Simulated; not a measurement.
Start of a relaxation of (ZnTe)10/(CdTe)2 zinc blende (111) superlattice on ZnTe:

```yaml
crystal:
  lattice:
    - [4.36992, 0.00000, 0.00000]
    - [-2.18496, 3.78446, 0.00000]
    - [0.00000, 0.00000, 43.68001]
  atoms:
    - { symbol: Zn, position: [0.00000, 0.00000, 0.00000] }
    - { symbol: Te, position: [0.00000, 0.00000, 0.06126] }
    - { symbol: Zn, position: [0.33333, 0.66667, 0.08169] }
    - { symbol: Te, position: [0.33333, 0.66667, 0.14295] }
    - { symbol: Zn, position: [0.66667, 0.33333, 0.16337] }
    - { symbol: Te, position: [0.66667, 0.33333, 0.22464] }
    - { symbol: Zn, position: [0.00000, 0.00000, 0.24506] }
    - { symbol: Te, position: [0.00000, 0.00000, 0.30632] }
    - { symbol: Zn, position: [0.33333, 0.66667, 0.32674] }
    - { symbol: Te, position: [0.33333, 0.66667, 0.38801] }
    - { symbol: Zn, position: [0.66667, 0.33333, 0.40843] }
    - { symbol: Te, position: [0.66667, 0.33333, 0.46969] }
    - { symbol: Zn, position: [0.00000, 0.00000, 0.49011] }
    - { symbol: Te, position: [0.00000, 0.00000, 0.55138] }
    - { symbol: Zn, position: [0.33333, 0.66667, 0.57180] }
    - { symbol: Te, position: [0.33333, 0.66667, 0.63306] }
    - { symbol: Zn, position: [0.66667, 0.33333, 0.65348] }
    - { symbol: Te, position: [0.66667, 0.33333, 0.71475] }
    - { symbol: Zn, position: [0.00000, 0.00000, 0.73517] }
    - { symbol: Te, position: [0.00000, 0.00000, 0.79643] }
    - { symbol: Cd, position: [0.33333, 0.66667, 0.81933] }
    - { symbol: Te, position: [0.33333, 0.66667, 0.88801] }
    - { symbol: Cd, position: [0.66667, 0.33333, 0.91090] }
    - { symbol: Te, position: [0.66667, 0.33333, 0.97958] }
```

Computed with PBE (plane waves to 420 eV, PAW). Spin–orbit coupling is left out. Its k-point mesh 6×6×1, Fermi–Dirac width 0.01 eV.

Held fixed: cell quantities a, b, angles; free forces relaxed under 0.02 eV/Å.

What does it relax into, and how much energy is released?

The energy falls by 0.179 eV, and the end has space group P3m1, which the start had and the run cannot lower.

```yaml
crystal:
  lattice:
    - [4.36992, 0.00000, 0.00000]
    - [-2.18496, 3.78446, 0.00000]
    - [0.00000, 0.00000, 43.71004]
  atoms:
    - { symbol: Zn, position: [0.00000, 0.00000, 0.00017] }
    - { symbol: Te, position: [0.00000, 0.00000, 0.06136] }
    - { symbol: Zn, position: [0.33333, 0.66667, 0.08177] }
    - { symbol: Te, position: [0.33333, 0.66667, 0.14295] }
    - { symbol: Zn, position: [0.66667, 0.33333, 0.16336] }
    - { symbol: Te, position: [0.66667, 0.33333, 0.22453] }
    - { symbol: Zn, position: [0.00000, 0.00000, 0.24494] }
    - { symbol: Te, position: [0.00000, 0.00000, 0.30612] }
    - { symbol: Zn, position: [0.33333, 0.66667, 0.32652] }
    - { symbol: Te, position: [0.33333, 0.66667, 0.38770] }
    - { symbol: Zn, position: [0.66667, 0.33333, 0.40811] }
    - { symbol: Te, position: [0.66667, 0.33333, 0.46928] }
    - { symbol: Zn, position: [0.00000, 0.00000, 0.48969] }
    - { symbol: Te, position: [0.00000, 0.00000, 0.55087] }
    - { symbol: Zn, position: [0.33333, 0.66667, 0.57128] }
    - { symbol: Te, position: [0.33333, 0.66667, 0.63245] }
    - { symbol: Zn, position: [0.66667, 0.33333, 0.65289] }
    - { symbol: Te, position: [0.66667, 0.33333, 0.71406] }
    - { symbol: Zn, position: [0.00000, 0.00000, 0.73438] }
    - { symbol: Te, position: [0.00000, 0.00000, 0.79539] }
    - { symbol: Cd, position: [0.33333, 0.66667, 0.82256] }
    - { symbol: Te, position: [0.33333, 0.66667, 0.88737] }
    - { symbol: Cd, position: [0.66667, 0.33333, 0.91470] }
    - { symbol: Te, position: [0.66667, 0.33333, 0.97971] }
```
